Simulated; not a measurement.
Run on Br (Cm, 4 atoms in the cell): relaxation of the atoms.

Method: PBE (plane waves, PAW).

The change in words: one atom moved by 0.15 angstrom; relax: default → atoms; relax.f_tol: default → 0.02 eV/Å. Reference geometry:
```xyz
4
Lattice="2.2333 -3.3250 0.0000 2.2333 3.3250 0.0000 0.0000 0.0000 8.6938" Properties=species:S:1:pos:R:3 pbc="T T T"
Br     3.8457     0.0000     7.7288
Br     2.8541     0.0000     3.3819
Br     1.6124     0.0000     5.3119
Br     0.6209     0.0000     0.9650
```

Reference input (self-consistent single point, DFT, PBE, plane waves, default PAW files): basis.ecutwfc = 30.9 Ry; kpoints.mp_grid.grid = 7 7 3; hamiltonian.xc = pbe; hamiltonian.pseudopotentials = {kind: paw} (the program's default PAW files); scf.occupations.method = fermi_dirac; scf.occupations.width = 0.0015 Ry. This run's input differs from it in these lines:

```diff
@@ -6,3 +6,3 @@
   atoms:
-    - { symbol: Br, position_ang: [3.845708, -0.000000, 7.728824] }
+    - { symbol: Br, position_ang: [3.845708, -0.000000, 7.878827] }
     - { symbol: Br, position_ang: [2.854132, -0.000000, 3.381904] }
@@ -19,2 +19,4 @@
   occupations: { method: fermi_dirac, width: 0.0015 Ry }
+relax:
+  f_tol: 0.02
 output:
```

Output, abridged:

```
   [... SCF lines of the steps left out ...]
relax step   1: F+E_penalty+E_count = -11132.27790749 eV  Δ(F+E_penalty+E_count) = +0.000e0 eV  max|allowed force component| = 2.696e0 eV/Å  Δτ_max = 0.0000 Å  (6 SCF iters, dr2 threshold 1.00e-5 eV, accepted)
relax step   2: F+E_penalty+E_count = -11132.57673265 eV  Δ(F+E_penalty+E_count) = -2.988e-1 eV  max|allowed force component| = 3.596e-1 eV/Å  Δτ_max = 0.1901 Å  (6 SCF iters, dr2 threshold 1.00e-4 eV, accepted)
   [... lines left out ...]
relax step   6: F+E_penalty+E_count = -11132.68203063 eV  Δ(F+E_penalty+E_count) = -1.941e-4 eV  max|allowed force component| = 4.857e-1 eV/Å  Δτ_max = 0.1821 Å  (6 SCF iters, dr2 threshold 3.39e-5 eV, accepted)
relax step   7: F+E_penalty+E_count = -11132.72592499 eV  Δ(F+E_penalty+E_count) = -4.389e-2 eV  max|allowed force component| = 7.152e-2 eV/Å  Δτ_max = 0.1108 Å  (6 SCF iters, dr2 threshold 1.00e-4 eV, accepted)
relax step   8: F+E_penalty+E_count = -11132.72684002 eV  Δ(F+E_penalty+E_count) = -9.150e-4 eV  max|allowed force component| = 4.320e-3 eV/Å  Δτ_max = 0.0103 Å  (6 SCF iters, accepted)
the relaxation is at rest under the 2 symmetry operations that the run kept from its start: a minimum is not shown …
Free energy (F): -11132.726840 eV
Internal energy: -11132.726840 eV  (E = F + TS)
E sigma→0 (E₀):  -11132.726840 eV
Fermi energy:    2.634231 eV
--- Forces (eV/Å), atoms counted from 1 ---
  atom   1  Br     0.00256152    -0.00000000     0.00124053
  atom   2  Br     0.00362070     0.00000000    -0.00076809
  atom   3  Br    -0.00187981     0.00000000    -0.00046558
  atom   4  Br    -0.00432574    -0.00000000    -0.00000684
--- Stress (GPa, compression-positive) ---
        1.236095       0.000000       0.000719
        0.000000       1.677649      -0.000000
   [... lines left out ...]
  atoms:
    - { symbol: Br, position: [0.7500814753297488, 0.7500814753297488, 0.8793197601015244] }
    - { symbol: Br, position: [0.7497816618226116, 0.7497816618226116, 0.37931024169468586] }
    - { symbol: Br, position: [0.4456212948550383, 0.4456212948550383, 0.6293149591636092] }
    - { symbol: Br, position: [0.054515567992601585, 0.054515567992601585, 0.12930897976142744] }
```

The run converged, with the cell held fixed, but not to a molecular crystal: the Br₂ molecules of the start have joined into zigzag chains, in which each atom has two neighbours at nearly equal distances. Real solid bromine consists of Br₂ molecules, so the energy, gap and pressure below belong to a structure that PBE reaches here, not to the observed one.  The full log also holds: “iter 4 did not close the SCF: its close was put off for the readings that it lacked (scf_convergence_deferred on its scf_iter line)”. The full log also holds: “iter 5 did not close the SCF: its close was put off for the readings that it lacked (scf_convergence_deferred on its scf_iter line)”.

Summary of the result:
Free energy E − TS (on the zero of these files): -11132.7268 eV
Top of the valence band (on the code's own zero): 2.07 eV
Gap on the k-point mesh: 1.15 eV
Pressure: 0.92 GPa
Largest force (vector length): 0.004 eV/Å
Relaxation steps: 8

The starting cell has typed, rounded lattice constants, without a prior relaxation at this level. Its lattice was rescaled by up to half a per cent. For this run, on top of that: one atom moved by 0.15 angstrom. The program's pressure includes its estimate of the finite-basis (Pulay) stress.

Cost on one core of a shared machine: roughly 60 s.

Keys are those of the program.
